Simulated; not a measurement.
A computed series for CdS: response to strain

Start from CdS in the wurtzite structure (space group P6_3mc, No. 186; a = 4.124 Å, c = 6.708 Å). Axes: x lies along a and z along c of the hexagonal cell.

Strains are applied to the cell and any free atomic positions relax; under biaxial strain the out-of-plane vector relaxes too.

Method: PBEsol (PAW, without spin-orbit coupling).

Notes on the quantities. pressure: mean of the normal stresses, compression positive.

```csv
case,shortest interatomic distance,out-of-plane strain,pressure
base,4.764 bohr,–,0.00 GPa
"biaxial strain +0.60 %, plane normal [001], relaxed out of plane",4.776 bohr,-0.56 %,-0.38 GPa
"biaxial strain +1.20 %, plane normal [001], relaxed out of plane",4.788 bohr,-1.13 %,-0.76 GPa
"biaxial strain +1.80 %, plane normal [001], relaxed out of plane",4.795 bohr,-1.71 %,-1.12 GPa
"biaxial strain +2.40 %, plane normal [001], relaxed out of plane",___,___,___
"biaxial strain +3.00 %, plane normal [001], relaxed out of plane",4.806 bohr,-2.88 %,-1.81 GPa
```

Question: Complete the table.

Answer: 
- biaxial strain +2.40 %, plane normal [001], relaxed out of plane, shortest interatomic distance: 4.801 bohr
- biaxial strain +2.40 %, plane normal [001], relaxed out of plane, out-of-plane strain: -2.29 %
- biaxial strain +2.40 %, plane normal [001], relaxed out of plane, pressure: -1.47 GPa

No phonon test of stability was made.
